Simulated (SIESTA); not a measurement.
A self-consistent single point of YP (Fm-3m, 2 atoms in the cell) with SIESTA.

Level of theory: LDA PW92, numerical atomic orbitals DZP, PseudoDojo LDA standard norm-conserving potentials (rewritten from UPF to PSML) run with SIESTA.

The change in words: lattice scaled by 0.98. Reference geometry:
```yaml
crystal:
  lattice:
    - [0.00000, 2.84070, 2.84070]
    - [2.84070, 0.00000, 2.84070]
    - [2.84070, 2.84070, 0.00000]
  atoms:
    - { symbol: Y, position: [0.00000, 0.00000, 0.00000] }
    - { symbol: P, position: [0.50000, 0.50000, 0.50000] }
```

Reference input (self-consistent single point, DFT, LDA PW92, numerical atomic orbitals DZP, PseudoDojo LDA standard norm-conserving potentials (rewritten from UPF to PSML)): XC.functional = LDA; XC.authors = PW92; potentials = PseudoDojo LDA standard; PAO.BasisSize = DZP; PAO.EnergyShift = 0.01 Ry; MeshCutoff = 300 Ry; kgrid.MonkhorstPack = 13 13 13; OccupationFunction = MP; OccupationMPOrder = 0; ElectronicTemperature = 0.272 eV; MaxSCFIterations = 150; SCF.Mixer.Method = Broyden. This run's input differs from it in these lines:

```diff
@@ -10,7 +10,7 @@
 %endblock ChemicalSpeciesLabel
-LatticeConstant              4.017364 Ang
+LatticeConstant              3.937016 Ang
 %block LatticeVectors
-     0.000000000    0.707106700    0.707106700
-     0.707106700    0.000000000    0.707106700
-     0.707106700    0.707106700    0.000000000
+     0.000000000    0.707106855    0.707106855
+     0.707106855    0.000000000    0.707106855
+     0.707106855    0.707106855    0.000000000
 %endblock LatticeVectors
@@ -19,3 +19,3 @@
      0.000000000    0.000000000    0.000000000  1
-     2.840705000    2.840705000    2.840705000  2
+     2.783891000    2.783891000    2.783891000  2
 %endblock AtomicCoordinatesAndAtomicSpecies
```

The program printed (abridged):

```
        iscf     Eharris(eV)        E_KS(eV)     FreeEng(eV)     dDmax    Ef(eV) dHmax(eV)
   scf:    1    -1299.348043    -1303.076154    -1303.082022  1.811750 -5.650366  3.641566
   scf:    2    -1303.943062    -1303.578774    -1303.587145  0.071407 -5.528837  1.740485
   scf:    3    -1303.704478    -1303.670408    -1303.679920  0.056695 -5.492012  0.307397
   scf:    4    -1303.678466    -1303.675410    -1303.684665  0.019022 -5.537407  0.092889
   scf:    5    -1303.675610    -1303.675627    -1303.684949  0.004566 -5.536100  0.012040
   [... 4 lines left out ...]
   scf:   10    -1303.675649    -1303.675649    -1303.684964  0.000042 -5.534213  0.000323
   scf:   11    -1303.675649    -1303.675649    -1303.684964  0.000020 -5.534154  0.000224
   scf:   12    -1303.675648    -1303.675649    -1303.684964  0.000012 -5.534114  0.000165
   scf:   13    -1303.675648    -1303.675648    -1303.684964  0.000008 -5.534087  0.000125
SCF Convergence by DM+H criterion
max |DM_out - DM_in|         :     0.0000079482
max |H_out - H_in|      (eV) :     0.0001246338
SCF cycle converged after 13 iterations

Using DM_out to compute the final energy and forces

siesta: E_KS(eV) =            -1303.6756

siesta: E_KS - E_eggbox =     -1303.6756

siesta: Atomic forces (eV/Ang):
     1   -0.000000   -0.000000   -0.000000
     2   -0.000000   -0.000000   -0.000000
   Tot   -0.000000   -0.000000   -0.000000
   Max    0.000000
   Res    0.000000    sqrt( Sum f_i^2 / 3N )
   Max    0.000000    constrained

Stress tensor Voigt[x,y,z,yz,xz,xy] (kbar):       11.72       11.72       11.72       -0.00       -0.00       -0.00
(Free)E + p*V (eV/cell)    -1304.0005
Target enthalpy (eV/cell)    -1303.6850

siesta: Program's energy decomposition (eV):
siesta: FreeEng =     -1303.684964

   [... lines left out ...]
siesta:     0.007313   -0.000000   -0.000000
siesta:    -0.000000    0.007313   -0.000000
siesta:    -0.000000   -0.000000    0.007313

siesta: Cell volume =         43.150584 Ang**3

siesta: Pressure (static):
siesta:                Solid            Molecule  Units
siesta:          -0.00007965         -0.00007965  Ry/Bohr**3
siesta:          -0.00731302         -0.00731302  eV/Ang**3
siesta:         -11.71675284        -11.71675174  kBar
```

The run converged in 13 iterations. Against the reference run the free energy falls by 32.1 meV/atom and the pressure goes from -6.16 to -1.17 GPa.

The starting cell comes from a database of computed structures (which also holds hypothetical and non-ambient phases and stackings), without a prior relaxation at this level. For this run, on top of that: lattice scaled by 0.98. Values carry the incompleteness of an atom-centred basis.

Cost on one core of a shared machine: roughly 60 s.
